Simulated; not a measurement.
Si on a cation site across 6 hosts. All values below come from PBE, PAW (plane waves to 420 eV). Charged cells are image-corrected; levels hold to tenths of an eV, spin–orbit coupling is left out, only levels at least 0.1 eV inside the gap count, hosts with a level within 0.25 eV of an edge are left out, and each defect is the lowest state found from one start.

```tsv
host	site at the start	sites, k-points	gap (eV)	localised charge states	levels above the VBM (eV)
wurtzite ZnO	the Zn site	96, 2×2×2 shifted	0.74	+2	none; +2 throughout
rutile SnO2	the Sn site	72, 2×2×2 shifted	0.68	0	none; 0 throughout
wurtzite AlN	the Al site	96, 2×2×2 shifted	4.03	+1	none; +1 throughout
monoclinic HfO2	the Hf site	96, 2×2×2 shifted	4.04	0	none; 0 throughout
zinc-blende CdTe	the Cd site	64, 2×2×2 shifted	0.58	+2	none; +2 throughout
beta Ga2O3	the Ga(1) site	120, 2×2×2 shifted	2.01	+1	none; +1 throughout
```

No host shows a level in the gap.
